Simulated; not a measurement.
**How far to go with the k-point mesh: a (100) slab of NbN (cut from a parent of space group no. 194; 12 atoms in the cell)**

```
CELL_PARAMETERS angstrom
      2.96054     0.00000     0.00000
      0.00000     5.91589     0.00000
      0.00000     0.00000    20.83711
ATOMIC_POSITIONS crystal
  Nb 0.25000 0.50000 0.37695
  Nb 0.25000 0.00000 0.37695
  N  0.75000 0.25000 0.33594
  N  0.75000 0.75000 0.41797
  Nb 0.75000 0.50000 0.50000
  Nb 0.75000 0.00000 0.50000
  N  0.25000 0.25000 0.45898
  N  0.25000 0.75000 0.54102
  Nb 0.25000 0.50000 0.62304
  Nb 0.25000 0.00000 0.62304
  N  0.75000 0.25000 0.58203
  N  0.75000 0.75000 0.66406
```

Method of the run: LDA (PW92), default PAW files made with PBE (plane waves).

Base settings: basis.ecutwfc = 420 eV; kpoints.mp_grid.grid = 7 3 1; hamiltonian.xc = lda; hamiltonian.pseudopotentials = {kind: paw} (the program's default PAW files); scf.occupations.method = fermi_dirac; scf.occupations.width = 0.1 eV.

Only quantities that move along the ladder and can be compared are tabulated.

The count of work is k-points × plane waves × bands × iterations; it is no time. Core times come from one kind of shared machine, to one figure; runs under 30 s give none.

The starting cell comes from a database of computed structures (which also holds hypothetical and non-ambient phases and stackings), without a prior relaxation at this level. The slab is cut from that crystal, and its faces are unrelaxed. Its lattice was rescaled by up to half a per cent. Spin polarisation is off. In the base run, forces exceed 1 eV/Å. Without a gap this mesh is coarse (it stands for a supercell whose shortest in-plane vector is 18 Å).

```csv
kpoints.mp_grid.grid,free energy less the last step's (meV/atom),largest difference of a force vector from the last step's (eV/Å),count of work / last,core time / last (rough)
2 1 1,-100.91,1.553,0.021,–
3 2 1,-4.24,0.447,0.033,–
4 2 1,10.03,0.458,0.062,–
5 3 1,-3.39,0.120,0.056,–
6 3 1,-2.27,0.057,0.075,–
7 3 1,1.37,0.039,0.067,–
7 4 1,2.12,0.048,0.11,–
8 4 1,1.76,0.035,0.12,–
9 5 1,-0.52,0.008,0.14,–
11 6 1,0.32,0.009,0.20,0.2
13 7 1,-0.24,0.004,0.26,0.3
15 8 1,0.13,0.003,0.33,0.3
18 9 1,0.04,0.001,0.47,0.3
21 11 1,-0.03,0.000,0.62,0.5
24 12 1,-0.01,0.001,0.85,0.9
29 15 1,0.00,0.000,1.0,1
```

Coarsest kpoints.mp_grid.grid that holds the free energy within 1 meV/atom of the last step, with all finer ones: 9 5 1, at 0.14 of the last step's count of work; the step before is off by 1.8 meV/atom.

Coarsest kpoints.mp_grid.grid that holds the forces within 0.005 eV/Å of the last step, with all finer ones: 13 7 1, at 0.26 of the last step's count of work and about 0.3 of the last step's time; the step before is off by 0.009 eV/Å.

Keys are those of the program.
